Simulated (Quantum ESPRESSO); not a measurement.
The end of a Quantum ESPRESSO log for La (Fm-3m, 1 atom in the cell) (DFT, PBEsol, spin-orbit coupling, plane waves, PseudoDojo fully relativistic norm-conserving (PBESOL) pseudopotentials):

```
     Band Structure Calculation

 %%%%%%%%%%%%%%%%%%%%%%%%%%%%%%%%%%%%%%%%%%%%%%%%%%%%%%%%%%%%%%%%%%%%%%%%%%%%%%
     Error in routine c_bands (1):
     too many bands are not converged
 %%%%%%%%%%%%%%%%%%%%%%%%%%%%%%%%%%%%%%%%%%%%%%%%%%%%%%%%%%%%%%%%%%%%%%%%%%%%%%

     stopping ...
```

Main settings of the self-consistent run before it (the band step that stopped used a k-path, 23 bands and random starting wavefunctions):

* **ecutwfc**: 110 Ry
* **occupations**: smearing
* **smearing**: cold
* **degauss**: 0.0099958 Ry
* **noncolin**: true
* **lspinorb**: true
* **potentials**: {La: La.upf}
* **K_POINTS**: automatic 7 7 7 0 0 0
* **conv_thr**: 1e-10 Ry
* **mixing_beta**: 0.5

Task: What can be behind this stop?

Result: The iterative (Davidson) diagonalisation left too many bands unconverged at one k-point. The density is fixed in a band-structure step, so charge mixing plays no part. Usual remedies, not tested here, are another diagonalisation method, fewer empty bands, or starting wavefunctions built from atomic orbitals instead of random ones.

The starting cell comes from a database of published, mostly measured structures (it also holds non-ambient and calculated ones), without a prior relaxation at this level.
